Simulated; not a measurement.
Data:

```
CELL_PARAMETERS angstrom
      3.77223     0.00000     0.00000
     -1.88611     3.26684     0.00000
      0.00000     0.00000     4.96579
ATOMIC_POSITIONS crystal
  Pt 0.00000 0.00000 0.00000
  Se 0.33333 0.66667 0.25949
  Se 0.66667 0.33333 0.74051
```

No spin polarisation.

Computed with PBE-D3(BJ) (plane waves to 420 eV, PAW, without spin-orbit coupling). Γ-centred 18×18×12 mesh, Fermi–Dirac width 0.1 eV.

Problem. Estimate the space group.

Solution. P-3m1 (No. 164).

Problem. What is the computed band gap?

Solution. Zero.

Problem. What is the computed stress (xx, yy, zz, yz, xz, xy; compression positive)?

Solution. (-1.1, -1.1, -1.5, 0.0, 0.0, 0.0) GPa.

The cells carry an imposed strain or load. Stability against distortions was not tested. The final runs are not spin-polarised. The cell was made from PtSe2 in the CdI2 type structure (space group P-3m1, No. 164; layered) by this change: uniaxial strain ε_zz = +3.00 %. The zero gap is that of a semimetal, as bulk PtSe2 is known to be: the highest filled and lowest empty bands overlap by 0.7 eV here.

The program is an electronic-structure code.
